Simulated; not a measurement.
Input and output of a self-consistent single point for Y2In (P3m1, 6 atoms in the cell).

Method of the run: PBEsol, default PAW files made with PBE (plane waves).

```yaml
crystal:
  lattice:
    - [5.37801, 0.00000, 0.00000]
    - [-2.68900, 4.65749, 0.00000]
    - [0.00000, 0.00000, 6.75005]
  atoms:
    - { symbol: Y, position: [0.00000, 0.00000, 0.00741], spin: 1.0 }
    - { symbol: Y, position: [0.00000, 0.00000, 0.50000], spin: 1.0 }
    - { symbol: Y, position: [0.33333, 0.66667, 0.75000] }
    - { symbol: Y, position: [0.66667, 0.33333, 0.25000] }
    - { symbol: In, position: [0.33333, 0.66667, 0.25000] }
    - { symbol: In, position: [0.66667, 0.33333, 0.75000] }
```
(The spins are starting values, not results.)

Reference input (self-consistent single point, DFT, PBEsol, plane waves, default PAW files made with PBE): basis.ecutwfc = 420 eV; kpoints.mp_grid.grid = 5 5 3; hamiltonian.xc = pbesol; hamiltonian.pseudopotentials = {kind: paw} (the program's default PAW files); magnetization.spin_polarized = true; scf.occupations.method = gaussian; scf.occupations.width = 0.1 eV. This run's input differs from it in these lines:

Input:
```diff
@@ -23,3 +23,3 @@
 scf:
-  occupations: { method: gaussian, width: 0.1 }
+  occupations: { method: tetrahedron }
 output:
```

Log, with long lists cut:

```
SCF iter   1: F=—  HF=-26233.848900 eV  |F-HF|=—  |Δ(HF+E_count)|=         —  Δρ=2.32e-2 (↑2.32e-2 ↓1.85e-2)  dr2=1.19e0  dr2_m=4.87e-1  M=0.878 μB ∫|m|=0.902 μB  β_m=0.30  ethr=1.70e-3  ⟨swp⟩=1.3  Hψ=5078  notcnv=0
all-band conjugate gradients solve this SCF's bands
preconditioner: auto → Kerker (q_TF=auto, 2.355 Å⁻¹)
spin=Collinear: Kerker preconditioning applied to the charge; magnetization (m = ρ↑ − ρ↓) channel mixes plain (no charge-response kernel on spin).
   [... lines left out ...]
SCF iter  99: F=—  HF=-26233.664978 eV  |F-HF|=—  |Δ(HF+E_count)|=   1.48e-3  Δρ=4.51e-5 (↑4.29e-5 ↓4.51e-5)  dr2=5.87e-7  dr2_m=2.94e-6  M=0.737 μB ∫|m|=0.758 μB  β_m=0.01  ethr=1.84e-10  ⟨swp⟩=1.8  Hψ=5098  notcnv=0
SCF iter 100: F=—  HF=-26233.665061 eV  |F-HF|=—  |Δ(HF+E_count)|=   8.34e-5  Δρ=4.61e-5 (↑4.35e-5 ↓4.61e-5)  dr2=6.12e-7  dr2_m=3.04e-6  M=0.744 μB ∫|m|=0.766 μB  β_m=0.02  ethr=1.84e-10  ⟨swp⟩=1.0  Hψ=3575  notcnv=0
Error: did not converge after 100 iterations: magnetization_residual = 3.04e-6 (threshold 1.00e-7), under the density mixer `msr1`, which `scf.mixing.algorithm: auto` chose by the deck's other keys (type `scf.mixing.algorithm: msr1` to keep it); raise `scf.max_iter`, which need not help a stalled SCF, or adjust the mixing (`scf.mixing`) or, under a smearing, its width (`scf.occupations.width`, in either direction: another width is another result); this SCF holds its density and magnetisation to the symmetry operations that it keeps, and cannot end on a state that breaks one of them: if the state sought breaks one, re-run with `crystal.symmetry.detect: false`, without [...]
```

The run ended unconverged after 100 iterations. 

The starting cell comes from a database of computed structures (which also holds hypothetical and non-ambient phases and stackings), without a prior relaxation at this level. Its lattice was rescaled by up to half a per cent. One atom was moved a little off its site on purpose.

The energies and moments in the log are those of an unconverged run on a coarse 5 × 5 × 3 mesh: they are no results, and do not show that Y2In is magnetic.

Cost on one core of a shared machine: roughly 4 min.
